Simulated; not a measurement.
An input (PBE/PAW, without spin-orbit coupling):

Input:
```yaml
crystal:
  lattice:
    - [5.0779183441, 0, 0]
    - [0, 5.0779183441, 0]
    - [0, 0, 36.5437829724]
  atoms:
    - { symbol: I, position: [0.25, -0.25, 0.2052332679] }
    - { symbol: K, position: [0.75, 0.25, 0.2052332679] }
    - { symbol: I, position: [0.75, -0.75, 0.3034888453] }
    - { symbol: K, position: [1.25, -0.25, 0.3034888453] }
    - { symbol: I, position: [1.25, -1.25, 0.4017444226] }
    - { symbol: K, position: [1.75, -0.75, 0.4017444226] }
    - { symbol: I, position: [1.75, -1.75, 0.5] }
    - { symbol: K, position: [2.25, -1.25, 0.5] }
    - { symbol: I, position: [2.25, -2.25, 0.5982555774] }
    - { symbol: K, position: [2.75, -1.75, 0.5982555774] }
    - { symbol: I, position: [2.75, -2.75, 0.6965111547] }
    - { symbol: K, position: [3.25, -2.25, 0.6965111547] }
    - { symbol: I, position: [3.25, -3.25, 0.7947667321] }
    - { symbol: K, position: [3.75, -2.75, 0.7947667321] }
basis: { ecutwfc: 420, ecutrho_ratio: 4, xc_grid: 2, fft_grid_basis: typed }
kpoints: { mp_grid: { grid: [7, 7, 1] } }
hamiltonian:
  xc: pbe
  dispersion: none
  pseudopotentials: { kind: paw }
scf: { occupations: { method: fermi_dirac, width: 0.05 }, convergence: { dr2_threshold: 0.0000000014 } }
relax: { f_tol: 0.01, max_steps: 50 }
output: { forces: true, stress: true }
checkpoint: { write: state.ck, write_every: 1000 }
```

Which symmetry and how many k-points will the program report, and about how many plane waves at Γ?

Space group P4/mmm (ITA 123) with 16 operations, k-points 10 of 49, and 18395 plane waves at Γ.

No phonon test of stability was made. The cell was made from KI in the rock salt structure (space group Fm-3m, No. 225) by this change: a free-standing slab of 7 layers (14 atoms, 2 a layer) is cut normal to the z axis, with 15 Å of vacuum and the in-plane cell held at bulk.
